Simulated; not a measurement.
Response to strain in BP

Base system: BP in the zinc blende structure (space group F-43m, No. 216).

```
BP
1.0
    0.00000     2.26828     2.26828
    2.26828     0.00000     2.26828
    2.26828     2.26828     0.00000
B P
1 1
Direct
  0.00000   0.00000   0.00000
  0.25000   0.25000   0.25000
```

Cartesian axes are those of the cell as printed.

Strains are applied to the cell and any free atomic positions relax; under biaxial strain the out-of-plane vector relaxes too.

All numbers come from Kohn–Sham DFT with the r2SCAN functional, run with PAW and 500 eV plane waves, spin-orbit coupling left out.

Candidates:
(a) biaxial strain −1.50 %, plane normal [001], relaxed out of plane
(b) biaxial strain −3.00 %, plane normal [001], relaxed out of plane
(c) biaxial strain −1.00 %, plane normal [001], relaxed out of plane
(d) biaxial strain −2.00 %, plane normal [001], relaxed out of plane

Task: Order them by out-of-plane strain, lowest first.

Result: (c) biaxial strain −1.00 %, plane normal [001], relaxed out of plane (+0.41 %), (a) biaxial strain −1.50 %, plane normal [001], relaxed out of plane (+0.61 %), (d) biaxial strain −2.00 %, plane normal [001], relaxed out of plane (+0.81 %), (b) biaxial strain −3.00 %, plane normal [001], relaxed out of plane (+1.22 %)

Stability against distortions was not tested.
